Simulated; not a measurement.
Structure of amorphous carbon (C$_{48}$) (periodic cell):

```xyz
48
Lattice="7.7870 0.0000 0.0000 0.0000 7.7870 0.0000 0.0000 0.0000 7.7870" Properties=species:S:1:pos:R:3 pbc="T T T"
C      3.2317     0.8659     2.9981
C      6.3766     3.9593     0.1902
C      5.3993     1.7217     5.7026
C      4.3941     2.9205     1.5409
C      2.2841     3.3931     2.6503
C      4.7803     7.0148     4.1911
C      6.2720     3.7101     2.7688
C      5.4634     4.1111     4.9516
C      3.5849     5.4338     2.4587
C      1.0687     4.1193     2.5873
C      6.0941     2.9338     5.7085
C      4.6460     5.8176     3.3555
C      4.1094     3.8727     7.0448
C      2.3876     2.0636     3.4335
C      7.7038     1.9682     3.0544
C      5.8063     6.3204     7.6972
C      1.2626     1.5829     0.0364
C      1.1282     5.3925     1.9028
C      5.2957     7.0475     5.5371
C      3.4886     3.9696     2.2754
C      3.1964     2.4823     4.6119
C      4.7644     4.7142     6.0526
C      7.6724     3.3898     2.8712
C      2.3438     2.8642     5.6438
C      5.8960     7.7688     7.7220
C      7.0246     3.0697     6.9042
C      4.9192     3.6582     0.3233
C      7.7697     5.9874     1.2554
C      5.5502     4.6418     3.6938
C      2.3632     6.1255     1.9295
C      3.5024     1.8246     0.9808
C      0.9885     1.7514     4.0647
C      6.6631     5.3716     0.5833
C      5.5838     0.4426     6.3723
C      4.2999     1.6224     4.7991
C      5.2642     5.9494     6.4322
C      4.1175     0.4791     3.9731
C      6.6062     0.4785     1.1384
C      1.0587     2.1877     5.4294
C      2.3591     7.4184     1.2837
C      0.0057     7.4183     1.1090
C      0.3309     2.2098     6.7816
C      2.5165     2.2154     0.0433
C      6.5613     1.4788     2.1216
C      5.6422     2.5692     2.2445
C      2.8618     3.2200     6.8903
C      3.3412     0.6096     1.5989
C      1.1839     0.2887     0.7634
```

All values below come from PBE-D3(BJ), scalar-relativistic without spin-orbit coupling (plane waves to 420 eV, PAW).

A CHGNet melt-quench gave the starting glass, which DFT then relaxed. The hot cell started wider than the set density and was brought back towards it in steps. It is the lowest in DFT energy of 2 quenches. It is a model cell: composition and starting density were chosen by hand, and all elements were melted together. The geometry includes D3(BJ) dispersion. Its density started from a set value of 2.04 and ended at 2.03 g/cm³. The simulated quench (nominally 410 K/ps over its main leg) is rapid and tends to freeze in more defects than a deposited or slowly cooled glass has. A cell of this size samples the disorder only roughly. The volume was free in the relaxation, at fixed shape. Stress components on the final sampling reach 3.5 GPa. On a 2×2×2 Γ-centred mesh force components of up to 0.62 eV/Å stay, since the relaxation ran on one k-point at (1/4, 1/4, 1/4).

Bonds are counted up to C-C 1.74 Å.

Task: Give the coordination numbers, mean bond lengths and angles.

Result: 
```
Property                                               Value
----------------------  ------------------------------------
Mean coordination of C            3.04 (46 with 3, 2 with 4)
Mean C-C bond           1.453 Å (spread 0.051 Å, 73 counted)
Bond angle at C                    mean 118.1°, spread 10.0°
```

Task: Which atoms depart from the most common coordination of their element?

Result: C4 has 4 (C45 1.48 Å, C27 1.52 Å, C31 1.52 Å, C20 1.57 Å); C14 has 4 (C21 1.49 Å, C1 1.53 Å, C5 1.55 Å, C32 1.57 Å).
